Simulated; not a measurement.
Input and output of a self-consistent single point for CdGeAs2 (C2, 8 atoms in the cell) (unnamed code).

Computed with PBE (plane waves, PAW; the unnamed code).

```
CdGeAs2
1.0
   -2.98485     2.98485     5.63805
    2.98485    -2.98485     5.63805
    2.98485     2.98485    -5.63805
Cd Ge As
2 2 4
Direct
  0.00443   0.00443   0.00000
  0.75000   0.25000   0.50000
  0.50000   0.50000   0.00000
  0.25000   0.75000   0.50000
  0.87500   0.84600   0.47100
  0.15400   0.62500   0.02900
  0.37500   0.40400   0.52900
  0.59600   0.12500   0.97100
```

Reference input (self-consistent single point, DFT, PBE, plane waves, default PAW files): basis.ecutwfc = 420 eV; kpoints.mp_grid.grid = 3 3 3; hamiltonian.xc = pbe; hamiltonian.pseudopotentials = {kind: paw} (the program's default PAW files); scf.occupations.method = fermi_dirac; scf.occupations.width = 0.01 eV. This run's input differs from it in these lines:

Unnamed-code input:
```diff
@@ -18,3 +18,3 @@
 kpoints:
-  mp_grid: { grid: [3, 3, 3] }
+  mp_grid: { grid: [9, 9, 9], shift: [0.5, 0.5, 0.5] }
 hamiltonian:
```

Log, with long lists cut:

```
SCF iter   1: F=—  HF=-44524.113679 eV  |F-HF|=—  |Δ(HF+E_count)|=         —  Δρ=1.25e-3  dr2=5.03e-3  ethr=1.77e-3  ⟨swp⟩=6.0  Hψ=54115  notcnv=0  defer=8
all-band conjugate gradients solve this SCF's bands
preconditioner: auto → Resta (q_TF=auto, 2.531 Å⁻¹)
SCF iter   2: F=—  HF=-44524.114796 eV  |F-HF|=—  |Δ(HF+E_count)|=   1.12e-3  Δρ=6.57e-4  dr2=1.24e-3  ethr=3.93e-6  ⟨swp⟩=2.0  Hψ=24733  notcnv=0  defer=1507
   [... lines left out ...]
SCF iter   4: F=—  HF=-44524.114762 eV  |F-HF|=—  |Δ(HF+E_count)|=   8.41e-6  Δρ=8.96e-5  dr2=2.15e-5  ethr=9.63e-8  ⟨swp⟩=2.0  Hψ=25758  notcnv=0  defer=1507
SCF iter   5: F=—  HF=-44524.114793 eV  |F-HF|=—  |Δ(HF+E_count)|=   3.16e-5  Δρ=2.88e-5  dr2=2.66e-6  ethr=1.68e-8  ⟨swp⟩=2.0  Hψ=21658  notcnv=0  defer=1507
SCF iter   6: F=—  HF=-44524.114795 eV  |F-HF|=—  |Δ(HF+E_count)|=   2.23e-6  Δρ=1.62e-5  dr2=3.93e-7  ethr=2.08e-9  ⟨swp⟩=3.0  Hψ=26988  notcnv=0  defer=1507
SCF iter   7: F=-44524.114796 eV  HF=-44524.114796 eV  |F-HF|=8.87e-8  |Δ(HF+E_count)|=   2.35e-7  Δρ=5.82e-6  dr2=5.62e-8  ethr=7.81e-11  ⟨swp⟩=8.4  Hψ=64550  notcnv=0
SCF 1 converged in 7 iterations: F = -44524.114796 eV  dr2 = 5.62e-8
Free energy (F): -44524.114796 eV
Internal energy: -44524.114796 eV  (E = F + TS)
E sigma→0 (E₀):  -44524.114796 eV
Fermi energy:    8.795667 eV
--- Forces (eV/Å), atoms counted from 1 ---
  atom   1  Cd     0.00000000     0.00000000    -0.25284940
  atom   2  Cd     0.00000000     0.00000000     0.02276539
  atom   3  Ge     0.00000000     0.00000000    -0.07095805
  atom   4  Ge     0.00000000     0.00000000     0.03823812
  atom   5  As     0.08100715    -0.06843345     0.06688431
  atom   6  As     0.06270213    -0.22761577     0.06451918
  atom   7  As    -0.08100715     0.06843345     0.06688431
  atom   8  As    -0.06270213     0.22761577     0.06451918
--- Stress (GPa, compression-positive) ---
        2.668625       0.216461       0.000000
        0.216461       2.641821       0.000000
        0.000000       0.000000       2.608032
  P = ⅓ Tr σ = 2.6395 GPa (26.395 kbar)
  The stress holds the Pulay correction. Without it, at fixed plane waves, as pw.x and ABINIT print it: P = 2.6065 GPa
```

The run converged in 7 iterations. Against the reference run the free energy drops by 8.9 meV/atom, the pressure goes from 2.83 to 2.64 GPa, the largest force hardly changes (0.251 to 0.253 eV/Å) and the gap on the mesh goes from 0.208 to 0.452 eV.

The starting cell has typed, rounded lattice constants, without a prior relaxation at this level. Its lattice was rescaled by up to half a per cent. One atom was moved a little off its site on purpose. The unnamed code's pressure includes its estimate of the finite-basis (Pulay) stress. Another mesh or the band path of this cell gives a smaller gap, so this value is not converged in the mesh.

Cost on one core of a shared machine: roughly 2 min.
